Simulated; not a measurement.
## (Al,Ga)(P,As): Al3Ga5As4P4

A 16-atom cell of (Al,Ga)(P,As) started in the zinc blende structure, site fractions Al 0.375, Ga 0.625, P 0.500, As 0.500, short-range order in the first shell -0.07 on the Al/Ga sites and -0.17 on the P/As sites (0 is random, a negative value favours unlike neighbours), space group P1 at the end.

The mixing enthalpy is taken against the end members AlP, AlAs, GaP and GaAs in the zinc blende type, relaxed in the same cell and mesh and weighted by the products of the site fractions (0.1875 for AlP and AlAs each, 0.3125 for GaP and GaAs each). Other weights give the same composition but another enthalpy.

All values below come from PBE (plane waves to 420 eV, PAW). No spin–orbit coupling; PBE gaps are too small against experiment. Its k-point mesh 4×4×4, Fermi–Dirac width 0.01 eV.

volume per atom: 22.19 Å³
Ga–P bonds: 2.413 Å on average, from 2.402 to 2.426 (12)
Al–As bonds: 2.450 Å on average, from 2.445 to 2.459 (8)
As–Ga bonds: 2.471 Å on average, from 2.465 to 2.479 (8)
Al–P bonds: 2.392 Å on average, from 2.384 to 2.400 (4)
mixing enthalpy per site of the first mixed sublattice: 32 meV
departure of the mean lattice parameter from Vegard's line: under 0.15 %, inside the noise of the relaxations
PBE gap over the mesh and listed points off it: 1.06 eV

```yaml
crystal:
  lattice:
    - [0.00046, 5.62096, 5.61956]
    - [5.62054, 0.00034, 5.61967]
    - [5.62005, 5.62058, 0.00084]
  atoms:
    - { symbol: Al, position: [0.00261, 0.00215, 0.00326] }
    - { symbol: Ga, position: [0.99771, 0.99732, 0.49850] }
    - { symbol: Al, position: [0.00470, 0.49513, 0.99530] }
    - { symbol: Ga, position: [0.99566, 0.50457, 0.50464] }
    - { symbol: Ga, position: [0.49589, 0.00412, 0.99523] }
    - { symbol: Ga, position: [0.50426, 0.99570, 0.50492] }
    - { symbol: Al, position: [0.50201, 0.50303, 0.99248] }
    - { symbol: Ga, position: [0.49730, 0.49784, 0.50604] }
    - { symbol: P, position: [0.12482, 0.12539, 0.12515] }
    - { symbol: As, position: [0.12442, 0.12454, 0.62647] }
    - { symbol: As, position: [0.12487, 0.62525, 0.12388] }
    - { symbol: P, position: [0.12460, 0.62488, 0.62558] }
    - { symbol: As, position: [0.62552, 0.12591, 0.12439] }
    - { symbol: P, position: [0.62478, 0.12504, 0.62505] }
    - { symbol: As, position: [0.62599, 0.62408, 0.12412] }
    - { symbol: P, position: [0.62484, 0.62507, 0.62499] }
```
